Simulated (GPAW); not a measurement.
**GPAW on TbHg (Pm-3m, 2 atoms in the cell)**

A self-consistent loop that failed, and attempts to fix it. Method: DFT LDA (Perdew-Wang 92), plane waves, GPAW PAW datasets LDA (gpaw-data 1.0.1).

Input:

```python
from ase import Atoms
from ase.units import GPa
from gpaw import GPAW, PW, FermiDirac

atoms = Atoms(['Tb', 'Hg'],
              cell=[[3.692753, 0.000000, 0.000000],
                    [0.000000, 3.692753, 0.000000],
                    [0.000000, 0.000000, 3.692753]],
              positions=[[1.846377, 1.846377, 1.846377],
                         [0.000000, 0.000000, 0.000000]],
              pbc=True)

atoms.set_initial_magnetic_moments([6.0, 0.0])

calc = GPAW(spinpol=True,
            mode=PW(850),
            xc='LDA',
            kpts={'size': (4, 4, 4), 'gamma': True},
            occupations=FermiDirac(0.1),
            nbands=-6,
            convergence={'forces': 0.001},
            symmetry={'symmorphic': False, 'tolerance': 0.0005},
            maxiter=150)

atoms.calc = calc

energy = atoms.get_potential_energy()
print('Energy (eV):', round(energy, 6))
forces = atoms.get_forces()
print('Forces (eV/Ang):')
print(forces.round(5))
stress = atoms.get_stress()
print('Stress (GPa, Voigt):', (stress / GPa).round(4))
```

Log, with long lists cut:

```
     iter     time        total  log10-change:         magmom
                         energy   eigst   dens  force
iter:   1 --:--:--   -21.832846                          +5.8391
iter:   2 --:--:--   -10.527443   -0.59  -1.07           +3.0722
iter:   3 --:--:--   -11.027268   -1.07  -1.60           +3.8215
iter:   4 --:--:--   -10.818302   -2.26  -1.38           +3.4038
iter:   5 --:--:--   -12.822886   -1.78  -1.37           +6.8946
   [... 14 lines left out ...]
iter:  20 --:--:--   -10.467989   -3.33  -2.28           +7.3362
iter:  21 --:--:--   -10.808543   -3.09  -2.31           +5.9730
iter:  22 --:--:--   -10.648187   -2.39  -1.77           +4.3496
iter:  23 --:--:--   -10.649406   -3.50  -1.71           +5.0287
   [... lines left out ...]
iter: 149 --:--:--   -10.676473c  -5.25  -2.83           +5.8272
iter: 150 --:--:--   -10.670786c  -4.08  -3.08           +6.0273

Did not converge!

Here are some tips:

1) Make sure the geometry and spin-state is physically sound.
2) Use less aggressive density mixing.
3) Solve the eigenvalue problem more accurately at each scf-step.
4) Use a smoother distribution function for the occupation numbers.
5) Try adding more empty states.
6) Use enough k-points.
7) Don't let your structure optimization algorithm take too large steps.
8) Solve the Poisson equation more accurately.
9) Better initial guess for the wave functions.

See details here:

    https://gpaw.readthedocs.io/documentation/convergence.html
Traceback (most recent call last):
   [... frames left out ...]
gpaw.KohnShamConvergenceError: Did not converge!  See text output for help.
```

### Question
Which changes of the SCF settings fix it?

### Answer
This is not unique; one that fits is Convergence came with: occupations.width: 0.1 eV → 0.2 eV.

```json
[
 {"change": "mixer.beta: default → 0.05; mixer.nmaxold: default → 16", "ending": "not converged", "iterations": "150", "energy (eV/atom)": "–", "net moment (μB/atom)": "–"},
 {"change": "mixer.beta: default → 0.05; mixer.nmaxold: default → 8", "ending": "not converged", "iterations": "150", "energy (eV/atom)": "–", "net moment (μB/atom)": "–"},
 {"change": "mixer.beta: default → 0.3", "ending": "not converged", "iterations": "150", "energy (eV/atom)": "–", "net moment (μB/atom)": "–"},
 {"change": "eigensolver: default → rmm-diis", "ending": "not converged", "iterations": "150", "energy (eV/atom)": "–", "net moment (μB/atom)": "–"},
 {"change": "occupations.width: 0.1 eV → 0.2 eV", "ending": "converged", "iterations": "100", "energy (eV/atom)": "-5.6083", "net moment (μB/atom)": "2.96"}
]
```

The energy in the table is the free energy, which includes the entropy term of the smearing. The log's total energies are extrapolated to zero width, so the two can't be compared directly. For the converged run the extrapolated energy is -10.795 eV per cell. Plain LDA without a U describes the open 4f shell of Tb poorly, so this run shows a cure for the loop, not a reliable energy or moment of TbHg.

The starting cell comes from a database of computed structures (which also holds hypothetical and non-ambient phases and stackings), without a prior relaxation at this level. Its lattice was rescaled by up to half a per cent.
